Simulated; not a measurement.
Consider a (001) superlattice of 6 double layers of Ge and 6 of Si0.75Ge0.25 (both in the zinc blende type), in-plane lattice that of Ge; the cell holds Ge60Si36 (the alloy is one fixed pattern in a 16-atom cell, repeated, and so ordered).

These are PBE (plane waves to 420 eV, PAW) values and carry that method's errors. No spin–orbit coupling; PBE gaps are too small against experiment. Its k-point mesh 4×4×1, Fermi–Dirac width 0.01 eV.

Question: Predict its period and gap.

Answer: 
- period: 33.29 Å
- in-plane lattice vector: 8.155 Å
- PBE gap of the superlattice over the mesh and listed points off it: under 0.05 eV, a closing that PBE's small gaps can cause
